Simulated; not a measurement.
We consider SrHfN2 (R-3m, No. 166; start mp-9383), described by HSE06 form with 35 % exact exchange (PAW).

Excerpt of the program's output:

```
WARN output.stress: scf.exx.energy_threshold = 1e-6 eV is looser than the 4e-8 eV advised for a stress under a hybrid functional (1e-8 eV for each atom of the …
Crystal: 4 atoms, lattice volume = 55.934 Å³
Basis set: ecut = 460 eV, 1257 PW (Γ), FFT grids on a1−a3, a2−a3, a3, exchange–correlation on 48×48×90 points (8 copies of the dense FFT grid, shifted against one another)
Bands: 28, of which v1, the nominal top of the filled ones, is band 23 counted from 1 (22 counted from 0)
Symmetry: 12 space group operations
Space group: R-3m (ITA 166), of the structure as read, at distance tolerance 3.8e-5 Å
k-points: 65 of 512
SCF iter   1: F=—  HF=-20038.930228 eV  |F-HF|=—  |Δ(HF+E_count)|=         —  Δρ=2.35e-3  dr2=7.02e-3
SCF iter   2: F=—  HF=-20038.930034 eV  |F-HF|=—  |Δ(HF+E_count)|=   1.94e-4  Δρ=1.12e-3  dr2=1.43e-3
  ...
Crystal: 4 atoms, lattice volume = 55.934 Å³
Initial density: handed on by an earlier stage of this run
Functional: x = pbe(κ = 0.804, μ = 0.2195149727645171) + 0.35 (exact − pbe) at short range (hse, ω = 0.20786987370883472 Å⁻¹), c = pbe(β = 0.06672455060314922)
Crystal: 4 atoms, lattice volume = 55.934 Å³
Crystal: 4 atoms, lattice volume = 55.934 Å³
SCF iter   3: F=—  HF=-20042.995156 eV  |F-HF|=—  |Δ(HF+E_count)|=   1.41e-8  Δρ=2.01e-6  dr2=3.65e-9
SCF iter   4: F=-20042.995156 eV  HF=-20042.995156 eV  |F-HF|=2.55e-11  |Δ(HF+E_count)|=   1.15e-9  Δρ=2.17e-7  dr2=9.91e-11
SCF 4 converged in 4 iterations: F = -20042.995156 eV  dr2 = 9.91e-11
Free energy (F): -20042.995156 eV
Internal energy: -20042.995156 eV  (E = F + TS)
E sigma→0 (E₀):  -20042.995156 eV
Fermi energy:    14.780749 eV
--- Forces (eV/Å), atoms counted from 1 ---
  atom   1  Sr     0.00000000    -0.00000000     0.00000000
  atom   2  Hf    -0.00000000     0.00000000    -0.00000000
  atom   3  N      0.00000000     0.00000000    -0.02279807
  atom   4  N     -0.00000000    -0.00000000     0.02279807
--- Stress (GPa, compression-positive) ---
        1.913064       0.000000       0.000000
        0.000000       1.913064      -0.000000
        0.000000      -0.000000       2.058277
  P = ⅓ Tr σ = 1.9615 GPa (19.615 kbar)
```

### Question
Write an input file that produces this run.

### Answer
Several could match; the one computed here: 
Input:
```yaml
crystal:
  lattice:
    - [1.6598219284, 0.9582984722, 5.8608777177]
    - [-1.6598219284, 0.9582984722, 5.8608777177]
    - [0.0, -1.9165974393, 5.8608776368]
  atoms:
    - { symbol: Sr, position: [0.0, 0.0, 0.0] }
    - { symbol: Hf, position: [0.5, 0.5, 0.5] }
    - { symbol: N, position: [0.2331302802, 0.2331302802, 0.2331302802] }
    - { symbol: N, position: [0.7668697198, 0.7668697198, 0.7668697198] }
basis:
  ecutwfc: 460
  ecutrho_ratio: 4
  xc_grid: 2
kpoints:
  mp_grid: { grid: [8, 8, 8] }
hamiltonian:
  xc: { preset: hse06, exx: 0.35 }
  dispersion: none
  pseudopotentials: { kind: paw }
scf:
  occupations: { method: fermi_dirac, width: 0.01 }
  convergence: { dr2_threshold: 0.0000000004 }
output:
  forces: true
  stress: true
  eigenvalues: true
```

The PAW data were made under PBE.

Note: cell and atoms aren't relaxed at this level (largest force 0.02 eV/Å, pressure 2.0 GPa).

A start named mp-… is a Materials Project structure, which can be a computed phase never made.
